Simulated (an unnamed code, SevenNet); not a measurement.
For LaSi₂ (I4₁/amd, No. 141), the machine-learned potential SevenNet-l3i5 (trained on PBE and PBE+U data) gives:

lattice parameter a: 4.335 Å
lattice parameter c: 13.874 Å

### Question
What does r²SCAN-D4 (unnamed code, PAW) give for the same quantities?

### Answer

- lattice constant a: 4.356 Å (rises by 0.5 %)
- lattice parameter c: 13.666 Å (decreases by 1.5 %)

Changes are worked out from the printed values.

Unless a cell is named, each level is at its own relaxed cell (SevenNet-l3i5 21.73, r²SCAN-D4 21.61 Å³/atom).

The unnamed code's density-functional and Hartree–Fock values are scalar-relativistic unless marked +SOC, with PAW data made under PBE.
